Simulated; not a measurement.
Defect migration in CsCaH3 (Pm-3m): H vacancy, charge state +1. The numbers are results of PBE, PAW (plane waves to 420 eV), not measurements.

Cell of 40 host sites held at the relaxed PBE lattice; a 2×2×2 k-point mesh shifted by half a step; Fermi-Dirac width 0.01 eV, spin-restricted; finite-size errors left in. Energies are static. Spin-orbit coupling is left out. The charge state is imposed; whether it is stable for some Fermi level was not computed. Forms of the defect that were not tried may lie lower.

The step: one H atom jumps into the vacancy from a nearby H site; the atom moves 3.04 Å along (-0.46, 0.46, 0.00) of the unit cell; the moving atom starts with neighbours Ca at 2.28, Ca at 2.37 Å and ends with Ca at 2.28, Ca at 2.37 Å.

What migration barrier of this step does PBE, PAW give?

0.41 eV, the same both ways. At the saddle the moving atom has neighbours Ca at 2.14 Å. The program found a first-order saddle point.
